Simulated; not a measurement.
## The (100) surface of silicon, ideal bulk-terminated 1x1 (bottom of the slab: monofluoride dimers)

These are PBE (plane waves to 420 eV, PAW) values and carry that method's errors.

Set-up: 18 atoms, 11.2 Å thick at the start with caps and adatoms (thin: gaps and levels are the slab's own); mesh 4x7x1; 0.025 eV smearing; dipole correction on; 4 atoms held, the rest relaxed (the energy released is for the whole 2x1 slab cell and includes the relaxation of the fluorinated bottom, so it isn't the top face's own); start symmetry kept, larger cells not searched; no spin (in PBE a spin-polarised start ends no clearly lower), no spin-orbit, no U. The slab shows no gap on its mesh. In PBE it lies 0.86 eV a 1x1 cell over the lowest computed structure of the same composition (c(4x2) alternately buckled dimers).

```
Item                                                  Result
-----------------------------  -----------------------------
work function of the top face                        5.38 eV
energy released by relaxation                        0.36 eV
cost                           around 5 core-minutes (rough)
```
